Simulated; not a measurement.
Base system: AgI (space group P6_3mc, No. 186; a = 4.435 Å, c = 14.611 Å; I–Ag–Ag–I layers, stacked along the Cartesian z axis; not the common wurtzite form of AgI, which has the same space group).

The change: the layers are restacked (one layer a cell, next layer shifted by a/√3 one way, start R-3m; a/√3 is a third of the long diagonal of a hexagonal layer's cell, and shifts in brackets are in units of the in-plane vectors) and relaxed.

Levels (PAW): PBE-D3(BJ) (420 eV, scalar-relativistic without spin-orbit coupling); r2SCAN (500 eV, no spin-orbit coupling); HSE06 (420 eV, no SOC); PBE+SOC (420 eV, noncollinear with spin-orbit coupling).

At the geometry relaxed with PBE-D3(BJ), these levels gave the following band gaps, in shuffled order: (a) 2.45 eV, (b) 1.43 eV, (c) 1.17 eV, (d) 1.86 eV.

Task: Match each gap to its level.

Result: (a) HSE06; (b) PBE-D3(BJ); (c) PBE+SOC; (d) r2SCAN.

Single points use the geometry relaxed with PBE-D3(BJ). HSE06 gaps are upper bounds (no full band path). The spin-orbit shifts are approximate. Spin-orbit coupling, missing from the scalar runs, can matter with I. No phonon test of stability was made.
